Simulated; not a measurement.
Levels about the gap of amorphous Si₁₈Pb₆O₄₂ (66 atoms in a cell of 1079 Å³, 3.72 g/cm³; zone centre alone, so wide bands show as single levels with stretches between that a denser mesh fills), at the geometry that PBE relaxed, where it gives 0.0 GPa on a denser mesh. The participation number counts the atoms over which a state spreads; weights are charges in smoothed Voronoi cells. The levels come from a single point, so bond lengths are those of that geometry. Method of the levels: PBE, scalar-relativistic without spin-orbit coupling. Sampling: the zone centre alone; Fermi-Dirac width 0.02 eV; no spin polarisation. At PBE the levels at the filled edge of the gap are localised (band-tail or defect states).

The cell was made by melting and quenching with the CHGNet potential and then relaxed with DFT. O atoms were pushed apart under 1.9 Å during the dynamics, to hinder bonds among them. The hot cell was widened where its pressure passed 15 GPa and brought back towards the set density. It is the lowest in DFT energy of 2 quenches. It is a model cell: composition and starting density were chosen by hand, and all elements were melted together. No dispersion term was used. Its density started from a set value of 3.98 and ended at 3.72 g/cm³. The quench (nominally 210 K/ps over its main leg) was far faster than any real one, so the model tends to hold more defects than a real film. One small periodic cell is one sample of the glass; other quenches scatter about these values. Volume and shape were free in the relaxation.

| E - E(highest filled), eV | filling | participation number | largest on | weight O | weight Pb | weight Si |
|---|---|---|---|---|---|---|
| -0.56 | filled | 9.2 | O, 4 neighbours | 0.79 | 0.19 | 0.02 |
| -0.51 | filled | 14.5 | O, 4 neighbours | 0.83 | 0.14 | 0.03 |
| -0.45 | filled | 8.0 | O, 2 neighbours | 0.86 | 0.11 | 0.03 |
| -0.35 | filled | 7.7 | O, 2 neighbours | 0.87 | 0.10 | 0.03 |
| -0.30 | filled | 11.1 | O, 4 neighbours | 0.80 | 0.18 | 0.03 |
| -0.28 | filled | 5.6 | O, 2 neighbours | 0.92 | 0.05 | 0.03 |
| 0.00 | filled | 4.7 | O, 2 neighbours | 0.74 | 0.22 | 0.04 |
| 3.45 | empty | 6.5 | Pb, 3 neighbours | 0.42 | 0.55 | 0.04 |
| 3.55 | empty | 8.6 | Pb, 3 neighbours | 0.39 | 0.59 | 0.02 |
| 3.86 | empty | 14.1 | Pb, 3 neighbours | 0.44 | 0.51 | 0.04 |
| 4.08 | empty | 11.6 | Pb, 3 neighbours | 0.47 | 0.48 | 0.06 |
| 4.21 | empty | 16.3 | Pb, 3 neighbours | 0.51 | 0.42 | 0.07 |
| 4.66 | empty | 13.2 | Pb, 3 neighbours | 0.47 | 0.48 | 0.05 |
| 4.76 | empty | 40.7 | Pb, 3 neighbours | 0.56 | 0.23 | 0.22 |

Most localised among these is the filled level at +0.00 eV, on a O atom, which has 2 neighbours (Si 1.59 Å, Pb 2.24 Å).
